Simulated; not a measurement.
**AgI: response to strain**

Consider AgI in the zinc blende structure (space group F-43m, No. 216).

```
CELL_PARAMETERS angstrom
      0.00000     3.22493     3.22493
      3.22493     0.00000     3.22493
      3.22493     3.22493     0.00000
ATOMIC_POSITIONS crystal
  I  0.75000 0.75000 0.75000
  Ag 0.00000 0.00000 0.00000
```

Cartesian axes are those of the cell as printed.

Strains are applied to the cell and any free atomic positions relax; under biaxial strain the out-of-plane vector relaxes too.

Calculations: PBEsol, PAW, 420 eV (no spin-orbit coupling).

Notes on the quantities. energy relative to the base: free energy F; pressure: mean of the normal stresses, compression positive.

```tsv
variant	space group	energy relative to the base	pressure	band gap	volume per atom
base	F-43m (No. 216)	0 meV/atom	0.00 GPa	1.20 eV	33.54 Å³
biaxial strain −1.78 %, plane normal [001], relaxed out of plane	I-4m2 (No. 119)	+1.3 meV/atom	0.23 GPa	1.17 eV	33.29 Å³
biaxial strain +1.08 %, plane normal [001], relaxed out of plane	I-4m2 (No. 119)	+0.4 meV/atom	-0.12 GPa	1.17 eV	___
biaxial strain +0.76 %, plane normal [111], relaxed out of plane	R3m (No. 160)	+0.5 meV/atom	-0.23 GPa	1.19 eV	33.76 Å³
isotropic strain −4.80 %	F-43m (No. 216)	+93 meV/atom	7.53 GPa	1.20 eV	28.94 Å³
isotropic strain −1.16 %	F-43m (No. 216)	+4.6 meV/atom	1.32 GPa	1.19 eV	32.39 Å³
isotropic strain +2.37 %	F-43m (No. 216)	+16 meV/atom	-1.99 GPa	1.21 eV	35.98 Å³
uniaxial strain ε_xx = −2.46 %	I-4m2 (No. 119)	___	0.91 GPa	1.17 eV	32.71 Å³
tensor shear ε_xy = +1.97 %	Imm2 (No. 44)	+1.6 meV/atom	-0.02 GPa	1.18 eV	33.53 Å³
tensor shear ε_xz = +2.49 %	Imm2 (No. 44)	+2.6 meV/atom	-0.03 GPa	1.17 eV	33.52 Å³
```

Problem. What belongs in the blanks?

Solution. 
- biaxial strain +1.08 %, plane normal [001], relaxed out of plane, volume per atom: 33.65 Å³
- uniaxial strain ε_xx = −2.46 %, energy relative to the base: +2.5 meV/atom

Spin-orbit coupling, missing from the scalar runs, can matter with I. Semilocal Kohn–Sham gaps tend to fall short of experiment. Stability against distortions was not tested.
